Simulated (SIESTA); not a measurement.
# A self-consistent single point of PbI₂ (P3m1, 21 atoms in the cell) with SIESTA

Computed with LDA PW92, numerical atomic orbitals DZP, PseudoDojo LDA standard norm-conserving potentials (rewritten from UPF to PSML) in SIESTA.

Input as run:

```
# files in the folder: Pb.psml I.psml (PseudoDojo LDA standard)
SystemName  PbI2
SystemLabel siesta

NumberOfAtoms                21
NumberOfSpecies              2
%block ChemicalSpeciesLabel
  1 82 Pb
  2 53 I
%endblock ChemicalSpeciesLabel
LatticeConstant              1.0 Ang
%block LatticeVectors
     4.607806000    0.000000000    0.000000000
    -2.303903000    3.990477000    0.000000000
     0.000000000    0.000000000   50.707398000
%endblock LatticeVectors
AtomicCoordinatesFormat      Ang
%block AtomicCoordinatesAndAtomicSpecies
    -0.000002304    2.660319330    9.165362188  1
    -0.000002304    2.660319330   23.666663869  1
     0.000000000    0.000000000   45.367908991  1
    -0.000002304    2.660319330   38.108130819  1
    -0.000002304    2.660319330   30.875734642  1
    -0.000002304    2.660319330   16.430718174  1
    -0.000002304    2.660319330    1.941586269  1
     2.303905304    1.330157670   47.231912941  2
     0.000000000    0.000000000   21.816350916  2
     2.303905304    1.330157670    3.799505332  2
     2.303905304    1.330157670   39.960979142  2
     0.000000000    0.000000000    7.310992644  2
     2.303905304    1.330157670   18.284073571  2
    -0.000002304    2.660319330   43.503905040  2
     0.000000000    0.000000000    0.084174281  2
     2.303905304    1.330157670   32.732639557  2
     0.000000000    0.000000000   29.022886319  2
     0.000000000    0.000000000   14.576855703  2
     2.303905304    1.330157670   11.018210511  2
     2.303905304    1.330157670   25.520526339  2
     0.000000000    0.000000000   36.259339088  2
%endblock AtomicCoordinatesAndAtomicSpecies

XC.functional                LDA
XC.authors                   PW92
PAO.BasisSize                DZP
PAO.EnergyShift              0.005 Ry
MeshCutoff                   400 Ry
%block kgrid.MonkhorstPack
    3   0   0  0.0
    0   3   0  0.0
    0   0   1  0.0
%endblock kgrid.MonkhorstPack
OccupationFunction           FD
ElectronicTemperature        10 K

MaxSCFIterations             150
SCF.Mixer.Method             Pulay
SCF.Mixer.Weight             0.1
SCF.Mixer.History            6
SCF.DM.Tolerance             1.0E-04
Diag.ParallelOverK           true
WriteForces                  true
```

Log, with long lists cut:

```
reinit: Reading from file input.fdf

reinit: System Name: PbI2
reinit: System Label: siesta

coor:   Atomic-coordinates input format  =     Cartesian coordinates
coor:                                          (in Angstroms)

siesta: Atomic coordinates (Bohr) and species
siesta:     -0.00000   5.02727  17.32002  1        1
siesta:     -0.00000   5.02727  44.72351  1        2
siesta:      0.00000   0.00000  85.73292  1        3
siesta:     -0.00000   5.02727  72.01393  1        4
siesta:     -0.00000   5.02727  58.34668  1        5
siesta:     -0.00000   5.02727  31.04956  1        6
siesta:     -0.00000   5.02727   3.66907  1        7
siesta:      4.35375   2.51363  89.25538  2        8
siesta:      0.00000   0.00000  41.22693  2        9
siesta:      4.35375   2.51363   7.18002  2       10
siesta:      4.35375   2.51363  75.51531  2       11
siesta:      0.00000   0.00000  13.81577  2       12
siesta:      4.35375   2.51363  34.55189  2       13
siesta:     -0.00000   5.02727  82.21047  2       14
siesta:      0.00000   0.00000   0.15907  2       15
siesta:      4.35375   2.51363  61.85572  2       16
siesta:      0.00000   0.00000  54.84531  2       17
siesta:      0.00000   0.00000  27.54627  2       18
siesta:      4.35375   2.51363  20.82140  2       19
siesta:      4.35375   2.51363  48.22681  2       20
siesta:      0.00000   0.00000  68.52022  2       21

siesta: System type = bulk

initatomlists: Number of atoms, orbitals, and projectors:     21   308   574

siesta: ******************** Simulation parameters ****************************
redata: Spin configuration                          = none
redata: Time-Reversal Symmetry                      = T
redata: Number of Atomic Species                    =        2
redata: Mesh Cutoff                                 =   400.0000 Ry
redata: Net charge of the system                    =     0.0000 |e|
   [... lines left out ...]
diag: Parallel distribution                         =     1 x     1
diag: Used triangular part                          = Lower
diag: Absolute tolerance                            =  0.100E-15
diag: Orthogonalization factor                      =  0.100E-05
diag: Memory factor                                 =  1.0000

superc: Internal auxiliary supercell:     5 x     5 x     3  =      75
superc: Number of atoms, orbitals, and projectors:   1575  23100  43050

                        Single-point calculation

superc: Internal auxiliary supercell:     5 x     5 x     3  =      75
superc: Number of atoms, orbitals, and projectors:   1575  23100  43050

outcell: Unit cell vectors (Ang):
        4.607806    0.000000    0.000000
       -2.303903    3.990477    0.000000
        0.000000    0.000000   50.707398

outcell: Cell vector modules (Ang)   :    4.607806    4.607806   50.707398
outcell: Cell angles (23,13,12) (deg):     90.0000     90.0000    120.0000
outcell: Cell volume (Ang**3)        :    932.3744
new_DM -- step:     1
Initializing Density Matrix...

Attempting to read DM from file... Failed...
DM filled with atomic data:

InitMesh: MESH = 50 x 50 x 640 = 1600000
InitMesh: Mesh cutoff (required, used) =   400.000   433.903 Ry

stepf: Fermi-Dirac step function
        iscf     Eharris(eV)        E_KS(eV)     FreeEng(eV)     dDmax    Ef(eV) dHmax(eV)
   scf:    1   -18356.217761   -18343.106918   -18343.106918  0.481122 -4.277166  4.293404
   scf:    2   -18346.273766   -18344.798489   -18344.798489  0.026887 -3.220986  3.264702
   scf:    3   -18346.613617   -18346.365219   -18346.365219  0.071285 -4.163820  0.677365
   scf:    4   -18346.549228   -18346.499388   -18346.499388  0.013122 -4.393092  0.534634
   scf:    5   -18346.347919   -18346.464557   -18346.464557  0.027608 -4.751400  0.433606
   scf:    6   -18346.521313   -18346.494967   -18346.494967  0.002873 -4.718007  0.300869
   scf:    7   -18346.537600   -18346.522624   -18346.522624  0.003928 -4.660203  0.059104
   scf:    8   -18346.523306   -18346.523591   -18346.523591  0.001341 -4.640749  0.022537
   scf:    9   -18346.523733   -18346.523701   -18346.523701  0.000281 -4.645820  0.001383
   scf:   10   -18346.523703   -18346.523702   -18346.523702  0.000075 -4.645811  0.001407
   scf:   11   -18346.523707   -18346.523705   -18346.523705  0.000281 -4.645847  0.000697
   scf:   12   -18346.523705   -18346.523705   -18346.523705  0.000109 -4.645874  0.000321
   scf:   13   -18346.523705   -18346.523705   -18346.523705  0.000009 -4.645901  0.000246
SCF Convergence by DM+H criterion
max |DM_out - DM_in|         :     0.0000089994
max |H_out - H_in|      (eV) :     0.0002457179
SCF cycle converged after 13 iterations

Using DM_out to compute the final energy and forces

siesta: E_KS(eV) =           -18346.5237

siesta: E_KS - E_eggbox =    -18346.5237

siesta: Atomic forces (eV/Ang):
     1    0.000005   -0.000003   -0.001282
     2    0.000006   -0.000003    0.009940
     3   -0.000000    0.000000   -0.011446
   [... 18 lines left out ...]
   Tot   -0.000006    0.000003   -0.000984
   Max    0.075052
   Res    0.018827    sqrt( Sum f_i^2 / 3N )
   Max    0.075052    constrained

Stress tensor Voigt[x,y,z,yz,xz,xy] (kbar):       16.96       16.96       18.77       -0.00        0.00       -0.00
(Free)E + p*V (eV/cell)   -18356.7445
Target enthalpy (eV/cell)   -18346.5237

siesta: Program's energy decomposition (eV):
siesta: Ebs     =     -2774.975786
siesta: Eions   =     22272.646162
siesta: Ena     =      3293.347857
siesta: Ekin    =      7754.779672
siesta: Enl     =     -1929.882026
siesta: Eso     =         0.000000
siesta: Edftu   =         0.000000
siesta: DEna    =        69.536575
siesta: DUscf   =         1.895784
siesta: DUext   =         0.000000
siesta: Ex      =     -4740.527830
siesta: Ec      =      -523.027574
siesta: Exc     =     -5263.555405
siesta: Eharris =    -18346.523705
siesta: Etot    =    -18346.523705
siesta: FreeEng =    -18346.523705

siesta: Atomic forces (eV/Ang):
siesta:      1    0.000005   -0.000003   -0.001282
siesta:      2    0.000006   -0.000003    0.009940
siesta:      3   -0.000000    0.000000   -0.011446
siesta:      4    0.000007   -0.000004    0.008247
siesta:      5    0.000006   -0.000003    0.014601
siesta:      6    0.000006   -0.000003   -0.001849
siesta:      7    0.000006   -0.000003   -0.007160
siesta:      8   -0.000006    0.000003   -0.063449
siesta:      9   -0.000000   -0.000000    0.017696
siesta:     10   -0.000006    0.000004   -0.041077
siesta:     11   -0.000006    0.000004   -0.026183
siesta:     12    0.000000   -0.000000    0.029920
siesta:     13   -0.000006    0.000004   -0.027901
siesta:     14    0.000006   -0.000003    0.075052
siesta:     15   -0.000000    0.000000    0.055534
siesta:     16   -0.000006    0.000004   -0.039404
siesta:     17   -0.000000   -0.000000    0.026298
siesta:     18   -0.000000   -0.000000    0.027908
siesta:     19    0.000005   -0.000003   -0.026588
siesta:     20   -0.000021    0.000012   -0.029090
siesta:     21   -0.000000    0.000000    0.009250
siesta: ----------------------------------------
siesta:    Tot   -0.000006    0.000003   -0.000984

siesta: Stress tensor (static) (eV/Ang**3):
siesta:     0.010585   -0.000000    0.000000
siesta:    -0.000000    0.010585   -0.000000
siesta:     0.000000   -0.000000    0.011716

siesta: Cell volume =        932.374363 Ang**3

siesta: Pressure (static):
siesta:                Solid            Molecule  Units
siesta:          -0.00011939         -0.00011470  Ry/Bohr**3
siesta:          -0.01096210         -0.01053082  eV/Ang**3
siesta:         -17.56322445        -16.87223660  kBar
```

The run converged in 13 iterations.

The starting cell comes from a database of computed structures (which also holds hypothetical and non-ambient phases and stackings), without a prior relaxation at this level. Its lattice was rescaled by a random factor within 2.5 % of one. Values carry the incompleteness of an atom-centred basis.

Cost on one core of a shared machine: roughly 3 min.
